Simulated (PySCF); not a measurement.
PySCF 2.14.0, TPSSH/def2-svp, df: In(H)(Me)2(HOMe) (CO.[CH3][InH][CH3]), 16 atoms. The geometry is a generated start, not checked to be a minimum at this level.

| Property | Result |
|---|---|
| task | energy |
| method | tpssh |
| basis | def2-svp |
| two-electron scheme | density fitting |
| mol.max_memory | 3000 MB |
| mf.max_cycle | 100 |
| mf.conv_tol | 1e-09 (default) |
| mf.grids.level | 3 (default) |
| effective core potentials | those of the basis set, past Kr |
| basis functions | 137 |
| grid points | 186200 |

```xyz
16

In    -0.7476     0.6765     0.0840
H     -1.9135    -0.3725     0.8807
C      0.7207     1.7686     1.3439
H      0.7400     1.4078     2.3723
H      0.4911     2.8360     1.3525
H      1.7076     1.6361     0.9023
C     -1.1277     1.1099    -2.0655
H     -2.1312     1.5058    -2.2160
H     -1.0173     0.2177    -2.6847
H     -0.4116     1.8558    -2.4126
C      0.7085    -2.2114     0.7509
O      0.6125    -1.3574    -0.3789
H     -0.2794    -2.5470     1.0817
H      1.1640    -1.6253     1.5490
H      1.3403    -3.0744     0.5207
H      0.1435    -1.8262    -1.0803
```

With the defaults (mf.DIIS = CDIIS, mf.diis = true, mf.diis_space = 8, mf.damp = 0, mf.diis_start_cycle = 1, mf.diis_damp = 0, mf.init_guess = minao, mf.level_shift = 0) it converges in 13 Fock builds. One run each on 2 threads, 1 BLAS thread, with these changes:
- mf.DIIS = EDIIS
- mf.diis_space = 12
- mf.diis = false, mf.damp = 0.7, mf.diis_start_cycle = 999
- mf.diis_damp = 0.3
- mf.diis_space = 5
- mf.init_guess = huckel
- mf.diis = false
- mf.diis_space = 20
- mf.level_shift = 0.3 Hartree

Task: Which of these changes keep the SCF from converging, or lead it to another solution?

Result: No convergence: mf.DIIS = EDIIS; mf.diis = false (the run ends without SCF convergence in 100 cycles). The rest reach the solution of the defaults.

```
setting                                                    Fock builds             end
---------------------------------------------------------  -----------  --------------
mf.diis_damp = 0.3                                                  12   same solution
the defaults                                                        13   same solution
mf.diis_space = 5                                                   14   same solution
mf.diis_space = 20                                                  14   same solution
mf.diis_space = 12                                                  14   same solution
mf.init_guess = huckel                                              15   same solution
mf.level_shift = 0.3 Hartree                                        15   same solution
mf.diis = false, mf.damp = 0.7, mf.diis_start_cycle = 999           28   same solution
mf.DIIS = EDIIS                                                    101  no convergence
mf.diis = false                                                    101  no convergence
```
